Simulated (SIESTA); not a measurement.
A self-consistent single point of ZnS (R3m, 2 atoms in the cell) with SIESTA.

Method: GGA PBE, numerical atomic orbitals TZP, PseudoDojo PBE standard norm-conserving potentials (rewritten from UPF to PSML) (SIESTA 5.4.2).

```xyz
2
Lattice="0.0000 2.7185 2.7185 2.7185 0.0000 2.7185 2.7185 2.7185 0.0000" Properties=species:S:1:pos:R:3 pbc="T T T"
Zn     0.0289     0.0289     0.0289
S      1.3593     1.3593     1.3593
```

Reference input (self-consistent single point, DFT, GGA PBE, numerical atomic orbitals TZP, PseudoDojo PBE standard norm-conserving potentials (rewritten from UPF to PSML)): XC.functional = GGA; XC.authors = PBE; potentials = PseudoDojo PBE standard; PAO.BasisSize = TZP; PAO.EnergyShift = 0.005 Ry; MeshCutoff = 300 Ry; kgrid.MonkhorstPack = 6 6 6; OccupationFunction = FD; ElectronicTemperature = 232.09 K; MaxSCFIterations = 150; SCF.Mixer.Method = Pulay; SCF.Mixer.Weight = 0.25. This run's input differs from it in these lines:

```diff
@@ -28,5 +28,5 @@
 %block kgrid.MonkhorstPack
-    6   0   0  0.0
-    0   6   0  0.0
-    0   0   6  0.0
+    4   0   0  0.0
+    0   4   0  0.0
+    0   0   4  0.0
 %endblock kgrid.MonkhorstPack
```

Output, abridged:

```
        iscf     Eharris(eV)        E_KS(eV)     FreeEng(eV)     dDmax    Ef(eV) dHmax(eV)
   scf:    1    -5945.877032    -5973.444160    -5973.444168  1.244966 -1.103664 30.071256
   scf:    2    -5994.976194    -5987.070417    -5987.070417  0.832051 -1.828903  6.761345
   scf:    3    -5987.993209    -5987.629794    -5987.629794  0.189100 -3.117476  1.838382
   scf:    4    -5987.654511    -5987.642561    -5987.642561  0.012453 -3.219556  1.495417
   scf:    5    -5987.674058    -5987.665112    -5987.665112  0.053587 -2.829553  0.138442
   [... 2 lines left out ...]
   scf:    8    -5987.665338    -5987.665334    -5987.665334  0.000956 -2.792135  0.001052
   scf:    9    -5987.665334    -5987.665334    -5987.665334  0.000041 -2.792403  0.000087
   scf:   10    -5987.665334    -5987.665334    -5987.665334  0.000019 -2.792432  0.000008
   scf:   11    -5987.665334    -5987.665334    -5987.665334  0.000002 -2.792431  0.000005
SCF Convergence by DM+H criterion
max |DM_out - DM_in|         :     0.0000023519
max |H_out - H_in|      (eV) :     0.0000054808
SCF cycle converged after 11 iterations

Using DM_out to compute the final energy and forces

siesta: E_KS(eV) =            -5987.6653

siesta: E_KS - E_eggbox =     -5987.6653

siesta: Atomic forces (eV/Ang):
     1   -0.207348   -0.207348   -0.207347
     2    0.208260    0.208260    0.208260
   Tot    0.000912    0.000912    0.000912
   Max    0.208260
   Res    0.207804    sqrt( Sum f_i^2 / 3N )
   Max    0.208260    constrained

Stress tensor Voigt[x,y,z,yz,xz,xy] (kbar):      -18.84      -18.84      -18.84       -8.55       -8.55       -8.55
(Free)E + p*V (eV/cell)    -5987.1929
Target enthalpy (eV/cell)    -5987.6653

siesta: Program's energy decomposition (eV):
siesta: FreeEng =     -5987.665334

   [... lines left out ...]
siesta:    -0.011758   -0.005334   -0.005334
siesta:    -0.005334   -0.011758   -0.005334
siesta:    -0.005334   -0.005334   -0.011758

siesta: Cell volume =         40.181856 Ang**3

siesta: Pressure (static):
siesta:                Solid            Molecule  Units
siesta:           0.00012806          0.00005312  Ry/Bohr**3
siesta:           0.01175772          0.00487746  eV/Ang**3
siesta:          18.83794534          7.81455076  kBar
```

The run converged in 11 iterations. Against the reference run the free energy goes up by 19.8 meV/atom, the pressure goes from 1.64 to 1.88 GPa, the largest force hardly changes (0.360 to 0.361 eV/Å) and the gap on the mesh goes from 2.260 to 2.250 eV.

The starting cell has typed, rounded lattice constants, without a prior relaxation at this level. Its lattice was rescaled by up to half a per cent. One atom was moved a little off its site on purpose. Values carry the incompleteness of an atom-centred basis.
